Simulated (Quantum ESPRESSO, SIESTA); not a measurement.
Pressure against volume in hcp Os (space group 194) (SIESTA, LDA)

```xyz
2
Lattice="2.6238 0.0000 0.0000 -1.3119 2.2723 0.0000 0.0000 0.0000 4.1520" Properties=species:S:1:pos:R:3 pbc="T T T"
Os     1.3119     0.7574     3.1140
Os     0.0000     1.5149     1.0380
```

Method: LDA PW92, numerical atomic orbitals TZP, PseudoDojo LDA standard norm-conserving potentials (rewritten from UPF to PSML) in SIESTA. Settings: XC.functional = LDA; XC.authors = PW92; potentials = PseudoDojo LDA standard; PAO.BasisSize = TZP; PAO.EnergyShift = 0.01 Ry; MeshCutoff = 520 Ry; kgrid.MonkhorstPack = 25 25 14; OccupationFunction = FD; ElectronicTemperature = 580.23 K; MaxSCFIterations = 150; SCF.Mixer.Method = Pulay; SCF.Mixer.Weight = 0.2; SCF.Mixer.History = 8; SCF.DM.Tolerance = 1.0E-05. The cell above is the first row's. The rows scale it uniformly. In all rows fractional positions and the k mesh are held.

```csv
V (Å^3/atom),P (GPa)
12.377,58.25
12.646,42.91
12.915,29.26
13.184,17.05
13.454,6.19
13.723,-3.49
13.992,-12.14
14.261,-19.92
14.530,?
```

**Question.** Using a cubic, estimate the missing P at V = 14.530 from the other rows, showing the fit.

**Answer.** With u = V - 13.3, the rows have u = -0.9230, -0.6540, -0.3850, -0.1160, 0.1540, 0.4230, 0.6920, 0.9610. Least squares gives P = 12.232 - 40.6224·u + 8.7535·u² - 1.3520·u³. Residuals (row less fit): 0.003, -0.011, 0.014, -0.014, 0.011, -0.003, -0.005, 0.002; standard error 0.013 (degrees of freedom: 4). The fitted pressure is zero at V0 = 13.62, where dP/dV = -35.40, so B0 = -V0·dP/dV = 482 GPa. At the withheld row, u = 1.2300, so P = 12.232 - 40.6224 × 1.2300 + 8.7535 × 1.2300² - 1.3520 × 1.2300³ = -27.006 GPa. The calculation gives -26.65 GPa, 0.356 GPa above the prediction (0.4 % of the range of P in the table). The row lies outside the fitted rows, so this is an extrapolation. From the scatter of the fitted rows alone, a prediction at this place has a standard error of 0.035 GPa, so the miss is 10.2 times that.

Carrying the step between the two nearest rows on in a straight line would have given -27.70, off by 1.05; series whose last step already gives the withheld value aren't shown. The scan was laid around a cell of about the measured size, scaled by a guess for this functional; axis ratios and inner coordinates come from that cell. The runs keep the symmetry of the cell, so they don't test it for distortions. A plane-wave scan with LDA in the PZ parametrisation (Quantum ESPRESSO, GBRV) gives V0 = 13.70 Å^3/atom and B0 = 449 GPa; a Birch-Murnaghan fit to all rows here lies -0.6 % from it in V0 and 7 % in B0; the two differ in basis and potentials, and may differ in mesh. Spin polarisation is off. Values carry the incompleteness of an atom-centred basis. Spin-orbit coupling is off. The shape of the cell and the inner coordinates aren't relaxed, so V0 and B0 belong to this uniform scaling; a relaxed crystal lies no higher in energy and is usually softer. Cutoffs and mesh are single choices, not tested for convergence of this quantity.

The miss is most likely numerical. Among the fitted rows the steps in P shrink by less and less, as on a smooth curve, but the step to the withheld row breaks this trend. In SIESTA the real-space grid changes in jumps as the cell grows, which can shift the pressure of single rows.
